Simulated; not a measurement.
Consider a periodic stack without vacuum, fluorite-like CuAl2 (1 1 0) on alpha cristobalite (1 0 0) (the fluorite-like form is hypothetical, as real CuAl2 is tetragonal; film strained to the substrate, started from cuts of the bulks and a machine-learned relaxation; slabs Si20O44 and Al36Cu18, which can lie off the formulas): substrate slab Si20O44, film Al36Cu18, surface cells [[0, -1], [2, -1]] and [[1, -1], [2, 1]], film strained by +0.2 and +1.5 %, outermost planes O/O and AlCu/AlCu as cut, which need not be the usual terminations and can put a slab off its formula. Its start:

```yaml
crystal:
  lattice:
    - [7.09828, 0.00049, -0.09764]
    - [7.09875, 10.16615, 0.02244]
    - [2.57800, 2.02275, 26.80859]
  atoms:
    - { symbol: Si, position: [0.10549, 0.11143, 0.08508] }
    - { symbol: Si, position: [0.59343, 0.58094, 0.08943] }
    - { symbol: Si, position: [0.11826, 0.35396, 0.08613] }
    - { symbol: Si, position: [0.59256, 0.84146, 0.07775] }
    - { symbol: O, position: [0.91865, 0.15383, 0.04327] }
    - { symbol: O, position: [0.41127, 0.60921, 0.04873] }
    - { symbol: O, position: [0.20849, 0.20191, 0.07763] }
    - { symbol: O, position: [0.63925, 0.69726, 0.08662] }
    - { symbol: O, position: [0.24181, 0.40757, 0.04788] }
    - { symbol: O, position: [0.68018, 0.85137, 0.01877] }
    - { symbol: O, position: [0.83961, 0.44325, 0.07952] }
    - { symbol: O, position: [0.32180, 0.95751, 0.08073] }
    - { symbol: O, position: [0.00002, 0.11943, 0.14144] }
    - { symbol: O, position: [0.51138, 0.56806, 0.14626] }
    - { symbol: O, position: [0.17172, 0.35517, 0.14305] }
    - { symbol: O, position: [0.73646, 0.85527, 0.11678] }
    - { symbol: Si, position: [0.08977, 0.03740, 0.28071] }
    - { symbol: Si, position: [0.59883, 0.55606, 0.27935] }
    - { symbol: Si, position: [0.30491, 0.36265, 0.18686] }
    - { symbol: Si, position: [0.81769, 0.86976, 0.16918] }
    - { symbol: Si, position: [0.08164, 0.29574, 0.28080] }
    - { symbol: Si, position: [0.60960, 0.80287, 0.26980] }
    - { symbol: Si, position: [0.81306, 0.11972, 0.18069] }
    - { symbol: Si, position: [0.30465, 0.61169, 0.18713] }
    - { symbol: O, position: [0.91372, 0.07449, 0.23667] }
    - { symbol: O, position: [0.39328, 0.60247, 0.24172] }
    - { symbol: O, position: [0.13963, 0.14962, 0.27968] }
    - { symbol: O, position: [0.69100, 0.65069, 0.26949] }
    - { symbol: O, position: [0.24322, 0.31274, 0.23951] }
    - { symbol: O, position: [0.69271, 0.84388, 0.21732] }
    - { symbol: O, position: [0.81044, 0.40554, 0.26979] }
    - { symbol: O, position: [0.33088, 0.89689, 0.27238] }
    - { symbol: O, position: [0.75360, 0.01880, 0.16567] }
    - { symbol: O, position: [0.21783, 0.51565, 0.18724] }
    - { symbol: O, position: [0.98524, 0.02167, 0.33450] }
    - { symbol: O, position: [0.50192, 0.56391, 0.33622] }
    - { symbol: O, position: [0.58141, 0.26902, 0.17712] }
    - { symbol: O, position: [0.09435, 0.76367, 0.17189] }
    - { symbol: O, position: [0.14066, 0.31095, 0.33501] }
    - { symbol: O, position: [0.72089, 0.81574, 0.31719] }
    - { symbol: Si, position: [0.08678, 0.01007, 0.47167] }
    - { symbol: Si, position: [0.58611, 0.48320, 0.47781] }
    - { symbol: Si, position: [0.29667, 0.32081, 0.37212] }
    - { symbol: Si, position: [0.80504, 0.80886, 0.37253] }
    - { symbol: Si, position: [0.12273, 0.24841, 0.47424] }
    - { symbol: Si, position: [0.57045, 0.74862, 0.46740] }
    - { symbol: Si, position: [0.79252, 0.06097, 0.37855] }
    - { symbol: Si, position: [0.31736, 0.56349, 0.37578] }
    - { symbol: O, position: [0.88831, 0.06039, 0.43129] }
    - { symbol: O, position: [0.43409, 0.51209, 0.43010] }
    - { symbol: O, position: [0.18749, 0.10205, 0.46545] }
    - { symbol: O, position: [0.62201, 0.60182, 0.47794] }
    - { symbol: O, position: [0.21577, 0.30303, 0.42834] }
    - { symbol: O, position: [0.69581, 0.75413, 0.41478] }
    - { symbol: O, position: [0.84215, 0.34533, 0.47662] }
    - { symbol: O, position: [0.29324, 0.85803, 0.46123] }
    - { symbol: O, position: [0.72022, 0.95666, 0.38413] }
    - { symbol: O, position: [0.25083, 0.46551, 0.36150] }
    - { symbol: O, position: [0.98080, 0.01407, 0.52756] }
    - { symbol: O, position: [0.44821, 0.46947, 0.52666] }
    - { symbol: O, position: [0.56941, 0.20908, 0.36411] }
    - { symbol: O, position: [0.08431, 0.71233, 0.37544] }
    - { symbol: O, position: [0.24705, 0.24465, 0.52331] }
    - { symbol: O, position: [0.65805, 0.77665, 0.51483] }
    - { symbol: Al, position: [0.25277, 0.04423, 0.60734] }
    - { symbol: Al, position: [0.53886, 0.41495, 0.58891] }
    - { symbol: Al, position: [0.57040, 0.78696, 0.57870] }
    - { symbol: Al, position: [0.58230, 0.86299, 0.67645] }
    - { symbol: Al, position: [0.91139, 0.18763, 0.67739] }
    - { symbol: Al, position: [0.26239, 0.53749, 0.67009] }
    - { symbol: Al, position: [0.42167, 0.70350, 0.67966] }
    - { symbol: Al, position: [0.73579, 0.03515, 0.66628] }
    - { symbol: Al, position: [0.10028, 0.35900, 0.66877] }
    - { symbol: Al, position: [0.05176, 0.91858, 0.58616] }
    - { symbol: Al, position: [0.38486, 0.20788, 0.58129] }
    - { symbol: Al, position: [0.74133, 0.52809, 0.61048] }
    - { symbol: Al, position: [0.92008, 0.67912, 0.74533] }
    - { symbol: Al, position: [0.25242, 0.01483, 0.74953] }
    - { symbol: Al, position: [0.57294, 0.35112, 0.74430] }
    - { symbol: Al, position: [0.25008, 0.49344, 0.82654] }
    - { symbol: Al, position: [0.58309, 0.82633, 0.82156] }
    - { symbol: Al, position: [0.90842, 0.16214, 0.82160] }
    - { symbol: Al, position: [0.07734, 0.32906, 0.82330] }
    - { symbol: Al, position: [0.41018, 0.66068, 0.82699] }
    - { symbol: Al, position: [0.74632, 0.99937, 0.82178] }
    - { symbol: Al, position: [0.75954, 0.51160, 0.74422] }
    - { symbol: Al, position: [0.08550, 0.83782, 0.75255] }
    - { symbol: Al, position: [0.42044, 0.18287, 0.74297] }
    - { symbol: Al, position: [0.56340, 0.31298, 0.90026] }
    - { symbol: Al, position: [0.91168, 0.64759, 0.89608] }
    - { symbol: Al, position: [0.24727, 0.97865, 0.89867] }
    - { symbol: Al, position: [0.89587, 0.13130, 0.98051] }
    - { symbol: Al, position: [0.24379, 0.43954, 0.98199] }
    - { symbol: Al, position: [0.58092, 0.78943, 0.96896] }
    - { symbol: Al, position: [0.75274, 0.95211, 0.97497] }
    - { symbol: Al, position: [0.07882, 0.30144, 0.96045] }
    - { symbol: Al, position: [0.40308, 0.63698, 0.98247] }
    - { symbol: Al, position: [0.41114, 0.13703, 0.89428] }
    - { symbol: Al, position: [0.73070, 0.47566, 0.89618] }
    - { symbol: Al, position: [0.08089, 0.80665, 0.90211] }
    - { symbol: Cu, position: [0.84878, 0.62133, 0.66666] }
    - { symbol: Cu, position: [0.15222, 0.94409, 0.67779] }
    - { symbol: Cu, position: [0.50149, 0.28405, 0.66140] }
    - { symbol: Cu, position: [0.32238, 0.67499, 0.59912] }
    - { symbol: Cu, position: [0.66240, 0.95224, 0.59648] }
    - { symbol: Cu, position: [0.96910, 0.29192, 0.60141] }
    - { symbol: Cu, position: [0.49174, 0.24854, 0.82074] }
    - { symbol: Cu, position: [0.82957, 0.57788, 0.82142] }
    - { symbol: Cu, position: [0.16643, 0.90972, 0.82556] }
    - { symbol: Cu, position: [0.00098, 0.26527, 0.74675] }
    - { symbol: Cu, position: [0.34033, 0.59125, 0.75116] }
    - { symbol: Cu, position: [0.66807, 0.93348, 0.74690] }
    - { symbol: Cu, position: [0.15798, 0.88450, 0.97417] }
    - { symbol: Cu, position: [0.49721, 0.19280, 0.97071] }
    - { symbol: Cu, position: [0.82267, 0.54288, 0.96751] }
    - { symbol: Cu, position: [0.66700, 0.89382, 0.89615] }
    - { symbol: Cu, position: [0.98060, 0.22265, 0.89736] }
    - { symbol: Cu, position: [0.32211, 0.55911, 0.90870] }
```

The start was prepared with a machine-learned potential, and the result is one local minimum, with the in-plane cell held and forces under 0.04 eV/Å; the film can end far from its bulk form.

Level of theory: PBE (plane waves to 420 eV, PAW). No spin–orbit coupling; the runs are not spin-polarised; PBE gaps are too small against experiment. Its k-point mesh 5×3×1, Fermi–Dirac width 0.05 eV.

### Question
Predict the relaxed interface.

### Answer
```
Item                                                                                       Value
-------------------------------------------------------------------------------  ---------------
period                                                                                   26.02 Å
heights between the nearest atoms of the two slabs at the two interfaces         1.22 and 1.11 Å
Al–O contacts across the interfaces within 1.22 times the sum of covalent radii  12, mean 1.87 Å
```
